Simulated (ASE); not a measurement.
FeAl (CsCl type), cell Al27Fe27, started from the crystal [in the run: it stayed crystalline; mean temperature 1183 K (target 1180 K)]; MD at a mean temperature of 1183 K and a mean pressure of 0.2 GPa, 3.0 ps sampled (in preparation the cell's shape was held).

Q: Predict the volume per atom; Fe-Al-Fe angle; Al-Fe-Fe angle; Al-Al-Al angle from ASE with the machine-learned potential CHGNet 0.3.0.

A: 
- volume per atom = 12.7 Å³
- Fe-Al-Fe angle = mean 101°, spread 34°, most frequent near 70°
- Al-Fe-Fe angle = mean 90°, spread 36°, most frequent near 56°
- Al-Al-Al angle = mean 106°, spread 33°, most frequent near 88°
